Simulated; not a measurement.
Cost and result by functional for the adsorption energy of H2O on the 1x1 (101) surface of anatase TiO2 (cut with top plane O), one in a 2x1 cell, started at the site 'top O #2', in the program (plane waves, PAW). Single points on the PBE structure, on one kind of machine; costs are rough ratios of the slab run's core time (references not counted) to the cheapest single point. r2SCAN's cost holds its higher cutoff (500 against 420 eV). Differences are taken against HSE06 for comparison alone: no measured value is at hand, so the table doesn't rank accuracy. HSE06 ran on a coarser k-mesh, which lowers its cost and may carry part of its shift.

Host crystal: anatase TiO2, with a band gap (PBE, scalar-relativistic without spin-orbit coupling).

Slab: 39 atoms, 9.4 Å thick at the start under the adsorbate (thin: gaps and levels are the slab's own); k 3x4x1, smearing 0.01 eV, dipole-corrected; 14 atoms held, the rest relaxed; no symmetry held; no spin, no spin-orbit, no U, no dispersion correction. At the end it is bonded to Ti. In PBE it is, or lies within 0.03 eV of, the lowest of the starts that converged. These notes are the PBE run's. Adsorption energies are against H2O(g). A negative adsorption energy means that the adsorbate is more stable on the surface than in its reference.

| functional | relative cost | adsorption energy (eV) | less HSE06 (eV) |
|---|---|---|---|
| RPBE | 1 | -0.38 | 0.27 |
| r2SCAN | 2 | -0.82 | -0.16 |
| HSE06 | 30 | -0.65 | 0.00 |
| PBE (the relaxed run's value) | – | -0.61 | 0.05 |

The values span 0.44 eV, while the single points' costs differ by a factor of roughly 30. Differences are of unrounded values.

The program is a quantum-chemistry and plane-wave code.
